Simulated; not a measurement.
```yaml
crystal:
  lattice:
    - [4.21475, 0.00000, 0.00000]
    - [0.00000, 5.95575, 0.00000]
    - [0.00000, 0.00000, 29.93209]
  atoms:
    - { symbol: Cd, position: [0.00000, 0.03175, 0.00574] }
    - { symbol: S, position: [0.50000, 0.26661, 0.99902] }
    - { symbol: Cd, position: [0.50000, 0.51231, 0.06951] }
    - { symbol: S, position: [0.00000, 0.75972, 0.07134] }
    - { symbol: Cd, position: [0.00000, 0.01359, 0.14094] }
    - { symbol: S, position: [0.50000, 0.26162, 0.13995] }
    - { symbol: Cd, position: [0.50000, 0.51142, 0.21007] }
    - { symbol: S, position: [0.00000, 0.75962, 0.21007] }
    - { symbol: Cd, position: [0.00000, 0.01359, 0.27919] }
    - { symbol: S, position: [0.50000, 0.26162, 0.28019] }
    - { symbol: Cd, position: [0.50000, 0.51231, 0.35062] }
    - { symbol: S, position: [0.00000, 0.75972, 0.34879] }
    - { symbol: Cd, position: [0.00000, 0.03175, 0.41440] }
    - { symbol: S, position: [0.50000, 0.26661, 0.42111] }
    - { symbol: Cu, position: [0.50000, 0.46246, 0.48472] }
    - { symbol: I, position: [0.00000, 0.73363, 0.49339] }
    - { symbol: Cu, position: [0.00000, 0.98691, 0.56501] }
    - { symbol: I, position: [0.50000, 0.24481, 0.56298] }
    - { symbol: Cu, position: [0.50000, 0.48355, 0.63644] }
    - { symbol: I, position: [0.00000, 0.74259, 0.63738] }
    - { symbol: Cu, position: [0.00000, 0.98588, 0.71007] }
    - { symbol: I, position: [0.50000, 0.24398, 0.71007] }
    - { symbol: Cu, position: [0.50000, 0.48355, 0.78370] }
    - { symbol: I, position: [0.00000, 0.74259, 0.78276] }
    - { symbol: Cu, position: [0.00000, 0.98691, 0.85513] }
    - { symbol: I, position: [0.50000, 0.24481, 0.85715] }
    - { symbol: Cu, position: [0.50000, 0.46246, 0.93542] }
    - { symbol: I, position: [0.00000, 0.73363, 0.92674] }
```

Calculation: PBE (plane waves to 420 eV, PAW). Scalar-relativistic, without spin–orbit coupling; PBE gaps are too small against experiment; with elements this heavy it can move edges by tenths of an eV. Its k-point mesh 6×4×1, Fermi–Dirac width 0.01 eV.

Task: This cell holds two materials in layers. Name them, and give its gap.

Result: A (110) superlattice of 7 layers of CdS and 7 of CuI (both in the zinc blende type), in-plane lattice that of InP; the cell holds Cd7S7Cu7I7 (CdS held in this type, which need not be the stable form).
```
Item                                                                                             Result
----------------------------------------------------------------------  -------------------------------
strain of bulk CdS held on this lattice, in plane and along the normal  +0.59 and +0.51 %, then -0.48 %
strain of bulk CuI held on this lattice, in plane and along the normal  -1.96 and -2.04 %, then +1.73 %
PBE gap of the superlattice over the mesh and listed points off it                              0.07 eV
```
